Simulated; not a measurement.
Band offsets of CdO less CaO at a (001) junction, both in the rock salt type on the lattice of CdO, plain interfaces, from a 9/9 superlattice relaxed at PBE. Every level ran on that geometry; hybrids on coarser meshes.

Values marked by level come from PBE (plane waves to 420 eV, PAW); HSE06 (plane waves to 420 eV, PAW); HSE06 with spin-orbit coupling (plane waves to 420 eV, PAW). Geometries and values that name no level are of the first. Values not marked SOC have no spin–orbit coupling; PBE gaps are too small against experiment. Its k-point mesh 9×9×1, Fermi–Dirac width 0.01 eV. HSE06 ran on meshes of its own (6×6×4, 5×5×1, 5×5×4); its edges and gaps are taken over the mesh and over extra points off it, mostly where PBE has its edges.

| level | valence offset (eV) | conduction offset (eV) | alignment |
|---|---|---|---|
| HSE06 | +0.36 | -4.12 | type I |
| HSE06+SOC | +0.36 | -4.12 | type I |

Task: Why is there no PBE row?

Result: PBE wrongly makes CdO a semimetal: its conduction band minimum at Γ lies 0.49 eV below its valence band maximum, which is elsewhere in the zone. With no gap in one of the layers, a PBE line-up wouldn't describe a junction of two semiconductors.
